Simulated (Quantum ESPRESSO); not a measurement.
# A self-consistent single point of Ni3Fe (Pm-3m, 4 atoms in the cell) with Quantum ESPRESSO

Method: PBE, PSlibrary PAW (PBE) pseudopotentials (plane waves; Quantum ESPRESSO 7.5).

Input as run:

```fortran
&CONTROL
  calculation = 'scf',
  prefix = 'run',
  outdir = './work',
  pseudo_dir = './',
  tprnfor = .true.,
  tstress = .true.,
/
&SYSTEM
  ibrav = 0,
  nat = 4,
  ntyp = 2,
  ecutwfc = 55,
  ecutrho = 330,
  occupations = 'smearing',
  smearing = 'fermi-dirac',
  degauss = 0.0073499,
  nspin = 2,
  starting_magnetization(1) = 0.375,
  starting_magnetization(2) = 0.050,
/
&ELECTRONS
  conv_thr = 1.0e-11,
  mixing_beta = 0.4,
/
ATOMIC_SPECIES
Fe    55.8450  Fe.pbe-n-kjpaw_psl.1.0.0.UPF
Ni    58.6934  Ni.pbe-n-kjpaw_psl.1.0.0.UPF
ATOMIC_POSITIONS {crystal}
Fe    0.00000000    0.00000000    0.00000000
Ni    0.00000000    0.50000000    0.50000000
Ni    0.50000000    0.00000000    0.50000000
Ni    0.50000000    0.50000000    0.00000000
K_POINTS {automatic}
7 7 7  0 0 0
CELL_PARAMETERS {angstrom}
   3.60325000     0.00000000     0.00000000
   0.00000000     3.60325000     0.00000000
   0.00000000     0.00000000     3.60325000
```

Log, with long lists cut:

```
     file Fe.pbe-n-kjpaw_psl.1.0.0.UPF: wavefunction(s)  4S 4P 3D renormalized
     file Ni.pbe-n-kjpaw_psl.1.0.0.UPF: wavefunction(s)  4S 3D renormalized
     Message from routine setup:
     using ibrav=0 with symmetry is DISCOURAGED, use correct ibrav instead
     G-vector sticks info
     --------------------
     sticks:   dense  smooth     PW     G-vecs:    dense   smooth      PW
     Sum        1209     805    241                31919    17365    2897

     bravais-lattice index     =            0
     lattice parameter (alat)  =       6.8092  a.u.
     unit-cell volume          =     315.7038 (a.u.)^3
     number of atoms/cell      =            4
     number of atomic types    =            2
     number of electrons       =        38.00
     number of Kohn-Sham states=           23
     kinetic-energy cutoff     =      55.0000  Ry
     charge density cutoff     =     330.0000  Ry
     scf convergence threshold =      1.0E-11
     mixing beta               =       0.4000
     number of iterations used =            8  plain     mixing
     Exchange-correlation= SLA  PW   PBX  PBC
                           (   1   4   3   4   0   0   0)

     crystal axes: (cart. coord. in units of alat)
               a(1) = (   1.000000   0.000000   0.000000 )
               a(2) = (   0.000000   1.000000   0.000000 )
               a(3) = (   0.000000   0.000000   1.000000 )

     reciprocal axes: (cart. coord. in units 2 pi/alat)
               b(1) = (  1.000000  0.000000  0.000000 )
               b(2) = (  0.000000  1.000000  0.000000 )
               b(3) = (  0.000000  0.000000  1.000000 )

     ./Fe.pbe-n-kjpaw_psl.1.0.0.UPF
     Pseudo is Projector augmented-wave + core cor, Zval =  8.0
     Shape of augmentation charge: PSQ
     Using radial grid of 1191 points,  6 beta functions with:
     Q(r) pseudized with 0 coefficients

     ./Ni.pbe-n-kjpaw_psl.1.0.0.UPF
     Pseudo is Projector augmented-wave + core cor, Zval = 10.0
     Shape of augmentation charge: PSQ
     Using radial grid of 1195 points,  6 beta functions with:
     Q(r) pseudized with 0 coefficients

     atomic species   valence    mass     pseudopotential
     Fe                8.00    55.84500     Fe( 1.00)
     Ni               10.00    58.69340     Ni( 1.00)

     Starting magnetic structure
     atomic species   magnetization
     Fe              0.375
     Ni              0.050

     48 Sym. Ops., with inversion, found

   Cartesian axes

     site n.     atom                  positions (alat units)
         1        Fe     tau(   1) = (   0.0000000   0.0000000   0.0000000  )
         2        Ni     tau(   2) = (   0.0000000   0.5000000   0.5000000  )
         3        Ni     tau(   3) = (   0.5000000   0.0000000   0.5000000  )
         4        Ni     tau(   4) = (   0.5000000   0.5000000   0.0000000  )

     number of k points=    20  Fermi-Dirac smearing, width (Ry)=  0.0073
                       cart. coord. in units 2pi/alat
        k(    1) = (   0.0000000   0.0000000   0.0000000), wk =   0.0029155
        k(    2) = (   0.0000000   0.0000000   0.1428571), wk =   0.0174927
        k(    3) = (   0.0000000   0.0000000   0.2857143), wk =   0.0174927
   [... 17 lines left out ...]

     Dense  grid:    31919 G-vectors     FFT dimensions: (  40,  40,  40)

     Smooth grid:    17365 G-vectors     FFT dimensions: (  36,  36,  36)

     Initial potential from superposition of free atoms

     starting charge      37.9987, renormalised to      38.0000

     Self-consistent Calculation

     iteration #  1     ecut=    55.00 Ry     beta= 0.40
     Davidson diagonalization with overlap
     ethr =  1.00E-02,  avg # of iterations =  2.0

     total energy              =    -696.95884552 Ry
     estimated scf accuracy    <       3.38772456 Ry

     total magnetization       =     4.12 Bohr mag/cell
     absolute magnetization    =     4.14 Bohr mag/cell

     iteration #  2     ecut=    55.00 Ry     beta= 0.40
     Davidson diagonalization with overlap
     ethr =  8.92E-03,  avg # of iterations =  3.6

     total energy              =    -698.13058331 Ry
     estimated scf accuracy    <      29.59314518 Ry

     total magnetization       =     1.80 Bohr mag/cell
     absolute magnetization    =     1.80 Bohr mag/cell

     iteration #  3     ecut=    55.00 Ry     beta= 0.40
     Davidson diagonalization with overlap
     ethr =  8.92E-03,  avg # of iterations =  2.0

     total energy              =    -698.49437973 Ry
     estimated scf accuracy    <       6.50512960 Ry

     total magnetization       =     3.06 Bohr mag/cell
     absolute magnetization    =     3.07 Bohr mag/cell

   [... 23 blocks of this kind left out ...]

     iteration # 27     ecut=    55.00 Ry     beta= 0.40
     Davidson diagonalization with overlap
     ethr =  3.83E-13,  avg # of iterations =  6.0

     total energy              =    -698.90485349 Ry
     estimated scf accuracy    <          1.8E-10 Ry

     total magnetization       =     4.94 Bohr mag/cell
     absolute magnetization    =     5.47 Bohr mag/cell

     iteration # 28     ecut=    55.00 Ry     beta= 0.40
     Davidson diagonalization with overlap
     ethr =  3.83E-13,  avg # of iterations =  1.6

     Magnetic moment per site  (integrated on atomic sphere of radius R)
     atom   1 (R=0.292)  charge=  6.4714  magn=  2.9660
     atom   2 (R=0.292)  charge=  8.7999  magn=  0.7152
     atom   3 (R=0.292)  charge=  8.7999  magn=  0.7152
     atom   4 (R=0.292)  charge=  8.7999  magn=  0.7152

     End of self-consistent calculation

 ------ SPIN UP ------------

          k = 0.0000 0.0000 0.0000 (  2109 PWs)   bands (ev):

     3.8707   7.6709   7.6709   8.3462   8.3802   8.3802   8.3802  10.1296
    10.1296  10.1296  11.0750  11.0750  11.8896  11.8896  11.9209  11.9820
    11.9820  11.9820  12.0801  12.0801  12.0801  14.8464  14.8464

          k = 0.0000 0.0000 0.1429 (  2164 PWs)   bands (ev):

     4.1238   7.7396   7.7850   8.4350   8.4537   8.4640   8.4640  10.0438
    10.1934  10.1934  10.9818  11.1014  11.5339  11.5339  11.7812  11.8156
    11.8722  11.9176  11.9176  11.9816  12.0802  13.6565  15.5543

   [... 18 blocks of this kind left out ...]

 ------ SPIN DOWN ----------

          k = 0.0000 0.0000 0.0000 (  2109 PWs)   bands (ev):

     3.8955   8.7388   8.7491   8.7491   9.4279   9.4279   9.4279  11.2725
    11.2725  11.2725  12.2267  12.2267  12.7802  13.0565  13.0565  13.0565
    13.7472  13.7472  13.9827  13.9827  13.9827  14.8548  14.8548

          k = 0.0000 0.0000 0.1429 (  2164 PWs)   bands (ev):

     4.1487   8.7076   8.8696   8.8979   9.5097   9.5097   9.5119  11.1764
    11.3322  11.3322  12.1330  12.2447  12.5724  12.5724  12.6899  13.0565
    13.4405  13.5500  13.5500  13.6768  13.9776  14.0769  15.8532

   [... 18 blocks of this kind left out ...]

     the Fermi energy is    12.7491 ev

!    total energy              =    -698.90485349 Ry
     estimated scf accuracy    <          7.5E-12 Ry
     smearing contrib. (-TS)   =      -0.00778337 Ry
     internal energy E=F+TS    =    -698.89707013 Ry

     The total energy is F=E-TS. E is the sum of the following terms:
     one-electron contribution =     -35.53265711 Ry
     hartree contribution      =      72.82105869 Ry
     xc contribution           =    -155.99095930 Ry
     ewald contribution        =    -244.06837205 Ry
     one-center paw contrib.   =    -336.12614036 Ry

     total magnetization       =     4.94 Bohr mag/cell
     absolute magnetization    =     5.47 Bohr mag/cell

     convergence has been achieved in  28 iterations

     Forces acting on atoms (cartesian axes, Ry/au):

     atom    1 type  1   force =     0.00000000    0.00000000    0.00000000
   [... zero for the other atoms too ...]

     Total force =     0.000000     Total SCF correction =     0.000000

          total   stress  (Ry/bohr**3)                   (kbar)     P=      -81.97
  -0.00055723   0.00000000   0.00000000          -81.97        0.00        0.00
   0.00000000  -0.00055723   0.00000000            0.00      -81.97        0.00
   0.00000000   0.00000000  -0.00055723            0.00        0.00      -81.97

   JOB DONE.
```

The run converged in 28 iterations.

The starting cell has typed, rounded lattice constants, without a prior relaxation at this level. Its lattice was rescaled by a random factor within 2.5 % of one. The magnetic order is the one reached from the typed start; others were not searched systematically. With a pressure of about -8 GPa the cell is away from its equilibrium volume at this level.

Cost on one core of a shared machine: roughly 3 min.
